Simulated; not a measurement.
For Zr (P6/mmm, No. 191, 6 atoms in the cell; start mp-1077723; another form than the element's usual one), LDA (plane waves, PAW) gives:

| Item | Result |
|---|---|
| bulk modulus | 108 GPa |
| cohesive energy | 7.42 eV/atom |

What does PBEsol (PAW) give for the same quantities?


- bulk modulus: 102 GPa (decreases by 5.6 %)
- cohesive energy: 6.80 eV/atom (decreases by 0.62 eV/atom)

Changes are worked out from the printed values.

Unless a cell is named, each level is at its own relaxed cell (LDA 21.57, PBEsol 22.20 Å³/atom).

Caveats: the cohesive energies are taken against free atoms in different spin states, with 2 unpaired electrons under LDA and 4 under PBEsol (the real Zr atom's ground state has 2), so their change also holds this switch of state; the bulk modulus is −V dP/dV from two relaxed cells at ±2 % in volume (LDA, PBEsol); the relaxation could not lower the start's symmetry, so the cell can be a saddle point above a distorted one (LDA, PBEsol). The program's density-functional and Hartree–Fock values are scalar-relativistic unless marked +SOC, with PAW data made under PBE.

A start named mp-… is a Materials Project structure, which need not be a measured phase.
